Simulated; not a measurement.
BN: stacking variants

Consider BN in the h-BN type structure (space group P6_3/mmc, No. 194; a = 2.501 Å, c = 6.526 Å; layered, stacked along the Cartesian z axis).

Each stacking is fully relaxed; shifts [u, v] are in units of the layer's in-plane vectors (at 120° in hexagonal layers), while a₁, a₂ are such vectors taken at 60°. In (b) N sits above N and B above the hexagon centres; in (c) B sits above B and N above the hexagon centres.

Computed with r2SCAN+rVV10/PAW, no spin-orbit coupling.

Candidates:
(a) one layer a cell, next layer shifted by (a₁+a₂)/3, start R3m
(b) two layers a cell, second turned by 180° and shifted by (a₁+a₂)/3, start P6_3/mmc
(c) two layers a cell, second turned by 180° and shifted by 2(a₁+a₂)/3, start P6_3/mmc

For the base:

The band gap comes out as 4.74 eV.

Q: Order them by band gap, lowest first.

A: (b) two layers a cell, second turned by 180° and shifted by (a₁+a₂)/3, start P6_3/mmc (3.97 eV), (c) two layers a cell, second turned by 180° and shifted by 2(a₁+a₂)/3, start P6_3/mmc (4.11 eV), (a) one layer a cell, next layer shifted by (a₁+a₂)/3, start R3m (4.63 eV)

Gaps are Kohn–Sham eigenvalue differences; semilocal functionals usually give less than the measured gap. No phonon test of stability was made.
